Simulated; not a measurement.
The parent structure is LiF in the rock salt structure (space group Fm-3m, No. 225).

```yaml
crystal:
  lattice:
    - [0.00000, 2.00393, 2.00393]
    - [2.00393, 0.00000, 2.00393]
    - [2.00393, 2.00393, 0.00000]
  atoms:
    - { symbol: Li, position: [0.00000, 0.00000, 0.00000] }
    - { symbol: F, position: [0.50000, 0.50000, 0.50000] }
```

Cartesian axes are those of the cell as printed.

The values are results of PBEsol, no spin-orbit coupling, not measurements.

Before the change:

The gap character comes out as direct at Γ to within 2 meV (the very flat valence band peaks slightly off Γ) and the electron mass is 0.88 mₑ (at Γ).

Perturbation: the cell is compressed by 0.50 % along z with no lateral relaxation; the atoms relax in the strained cell.

Q: Estimate the effect on the gap character.

A: The gap character remains direct at Γ, again to within 2 meV.

Q: What happens to the electron mass?

A: The electron mass at Γ barely changes: it goes from 0.884 mₑ to 0.887 mₑ across z and 0.889 mₑ along z.

Masses are band curvatures over ±0.01 Å⁻¹ around the edge. Whether these cells are dynamically stable was not tested. Labels are those of the standard path for the cell's own space group.
